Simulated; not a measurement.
Consider the following.

```xyz
2
Lattice="3.0350 0.0000 0.0000 0.0000 2.8694 0.0000 0.0000 0.0000 3.6452" Properties=species:S:1:pos:R:3 pbc="T T T"
Cu     1.5175     1.4347     1.8226
Au     0.0000     0.0000     0.0000
```

No spin polarisation.

Calculations: PBE, without spin-orbit coupling. k-mesh 20×20×16 (Γ-centred); smearing 0.1 eV (Fermi–Dirac).

Predict the band gap.

Zero.

Estimate the space group.

Pmmm (No. 47).

What is the computed pressure (mean of the normal stresses, compression positive)?

-6.6 GPa.

The cells carry an imposed strain or load. Stability against distortions was not tested. All final runs are without spin polarisation. The cell was made from CuAu (space group P4/mmm, No. 123) by this change: uniaxial strain ε_xx = +5.77 %.
